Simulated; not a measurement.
The (11-21) surface of epsilon TaN in its 1x1 cell (cut with top plane 2 N + 2 Ta, bottom plane Ta), outermost plane spacing 0.21 Å in the ideal cut

The numbers are results of PBE (plane waves to 420 eV, PAW), not measurements.

Model: 36-atom slab, N18Ta18, 10.7 Å thick at the start, 7x7x1 mesh, Fermi-Dirac 0.1 eV, dipole correction, all atoms relaxed; held to the start's symmetry, so lower structures may exist; no spin, no spin-orbit, no U.

| Quantity | Result |
|---|---|
| surface energy (mean of two unlike faces) | 165 meV/Å² |
| surface energy before relaxation (mean of two unlike faces) | 2.98 J/m² |
| work function of the top face | 3.03 eV |
| energy released by relaxation | 1.50 eV |
| cost | roughly 17 core-minutes |
